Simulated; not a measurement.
Input:

```xyz
3
Lattice="0.0000 2.5321 2.5321 2.5321 0.0000 2.5321 2.5321 2.5321 0.0000" Properties=species:S:1:pos:R:3 pbc="T T T"
Zr     0.0000     0.0000     0.0000
O      1.2661     1.2661     1.2661
O      3.7982     3.7982     3.7982
```

All values below come from PBEsol with spin-orbit coupling, rigid bands (plane waves, PAW). Condition of this run: spin-orbit coupling switched on. Geometry: cell and atoms relaxed with PBEsol.

### Question
Predict the electron conductivity mass (n e² τ/σ) at 300 K, by direction if it differs.

### Answer
0.92 mₑ.

### Question
Predict the hole conductivity mass (n e² τ/σ) at 300 K, by direction if it differs.

### Answer
0.72 mₑ.

### Question
And the band gap?

### Answer
3.33 eV at this level; semilocal functionals usually fall short of the measured gap.

Rigid bands, one relaxation time for all states, no polarons.

ZrO2 (Fm-3m) is not the form stable at room temperature and pressure; it is a metastable, high-pressure, high- or low-temperature or hypothetical form.
